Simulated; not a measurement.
## bcc Mo (1 1 0) on zinc-blende BN (1 1 0) (film strained to the substrate, started from cuts of the bulks and a machine-learned relaxation; slabs B36N36 and Mo20, which can lie off the formulas)

A periodic stack without vacuum, bcc Mo (1 1 0) on zinc-blende BN (1 1 0) (film strained to the substrate, started from cuts of the bulks and a machine-learned relaxation; slabs B36N36 and Mo20, which can lie off the formulas): substrate slab B36N36, film Mo20, surface cells [[-1, 2], [-1, -1]] and [[4, 2], [0, 1]], film strained by -0.7 and -0.7 %, outermost planes BN/BN and Mo/Mo as cut, which need not be the usual terminations and can put a slab off its formula.

The start was prepared with a machine-learned potential, and the result is one local minimum, with the in-plane cell held and forces under 0.04 eV/Å; the film can end far from its bulk form.

Method: PBE (plane waves to 420 eV, PAW). Spin–orbit coupling is left out; the runs are not spin-polarised; PBE gaps are too small against experiment. Its k-point mesh 4×6×1, Fermi–Dirac width 0.05 eV.

The interface area is 27.9 Å². The period is 26.96 Å, the heights between the nearest atoms of the two slabs at the two interfaces is 1.86 and 1.79 Å and the B–Mo contacts across the interfaces within 1.22 times the sum of covalent radii is 14, mean 2.55 Å. The Mo–N contacts across the interfaces within 1.22 times the sum of covalent radii is 9, mean 2.27 Å and the hole barrier (PBE, at the middle of a substrate layer that carries a field) comes out as 1.75 eV. The electron barrier (PBE, at the middle of a substrate layer that carries a field) comes out as 2.72 eV and the slope of the mean potential energy in the substrate comes out as +1.1 MV/cm × e.

```
CELL_PARAMETERS angstrom
      6.27705     0.00099     0.13951
      0.00069     4.43899    -0.07224
      1.30616     0.91081    26.98167
ATOMIC_POSITIONS crystal
  B  0.10696 0.85872 0.08261
  B  0.43963 0.51942 0.08260
  B  0.77389 0.19214 0.08280
  B  0.12396 0.37197 0.03767
  B  0.45987 0.02775 0.03760
  B  0.79097 0.70963 0.03772
  B  0.74329 0.17793 0.17815
  B  0.07659 0.84493 0.17803
  B  0.41021 0.51064 0.17802
  B  0.75785 0.68449 0.13050
  B  0.09130 0.35067 0.13065
  B  0.42516 0.01495 0.13068
  B  0.38116 0.50120 0.27315
  B  0.71443 0.16799 0.27318
  B  0.04777 0.83473 0.27316
  B  0.39561 0.00600 0.22565
  B  0.72892 0.67313 0.22559
  B  0.06226 0.33972 0.22563
  B  0.01890 0.82492 0.36826
  B  0.35226 0.49136 0.36825
  B  0.68556 0.15819 0.36822
  B  0.03332 0.32974 0.32070
  B  0.36666 0.99633 0.32074
  B  0.70001 0.66306 0.32066
  B  0.65690 0.14912 0.46318
  B  0.99034 0.81612 0.46329
  B  0.32377 0.48139 0.46333
  B  0.67114 0.65308 0.41567
  B  0.00434 0.31990 0.41579
  B  0.33779 0.98650 0.41591
  B  0.30385 0.47610 0.55689
  B  0.63282 0.15020 0.55586
  B  0.96527 0.82021 0.55583
  B  0.30931 0.97759 0.51139
  B  0.64379 0.64579 0.51078
  B  0.97671 0.31339 0.51135
  N  0.36764 0.34890 0.03515
  N  0.69981 0.02300 0.03865
  N  0.03614 0.69527 0.03593
  N  0.02188 0.18928 0.08295
  N  0.35446 0.84873 0.08279
  N  0.68807 0.51976 0.08219
  N  0.00764 0.68380 0.13035
  N  0.34137 0.34788 0.13034
  N  0.67461 0.01694 0.13079
  N  0.66001 0.51131 0.17793
  N  0.99342 0.17828 0.17809
  N  0.32662 0.84375 0.17804
  N  0.64555 0.00633 0.22567
  N  0.97889 0.67308 0.22556
  N  0.31231 0.33931 0.22556
  N  0.29776 0.83450 0.27315
  N  0.63115 0.50133 0.27308
  N  0.96448 0.16807 0.27313
  N  0.28334 0.32964 0.32067
  N  0.61664 0.99636 0.32068
  N  0.95002 0.66310 0.32067
  N  0.93555 0.15821 0.36818
  N  0.26887 0.82468 0.36829
  N  0.60228 0.49146 0.36811
  N  0.92114 0.65333 0.41579
  N  0.25441 0.31963 0.41580
  N  0.58764 0.98636 0.41577
  N  0.57375 0.48179 0.46299
  N  0.90671 0.14888 0.46320
  N  0.23972 0.81439 0.46362
  N  0.55650 0.97358 0.51113
  N  0.89216 0.64245 0.51123
  N  0.22493 0.30800 0.51117
  N  0.20955 0.80195 0.55923
  N  0.54582 0.46968 0.55593
  N  0.87353 0.13379 0.55561
  Mo 0.09109 0.58058 0.63089
  Mo 0.31441 0.08133 0.62833
  Mo 0.58338 0.58966 0.63170
  Mo 0.82457 0.07594 0.63306
  Mo 0.05540 0.07361 0.71319
  Mo 0.30717 0.57326 0.71269
  Mo 0.55231 0.07696 0.71395
  Mo 0.80417 0.57389 0.71486
  Mo 0.02913 0.56409 0.79684
  Mo 0.27802 0.06577 0.79713
  Mo 0.52880 0.56593 0.79746
  Mo 0.77855 0.06505 0.79702
  Mo 0.00389 0.05560 0.88033
  Mo 0.25564 0.55413 0.88177
  Mo 0.50274 0.05688 0.88056
  Mo 0.75290 0.55764 0.87944
  Mo 0.98520 0.54081 0.96112
  Mo 0.21987 0.04504 0.96882
  Mo 0.47740 0.55467 0.96213
  Mo 0.72853 0.04697 0.96085
```
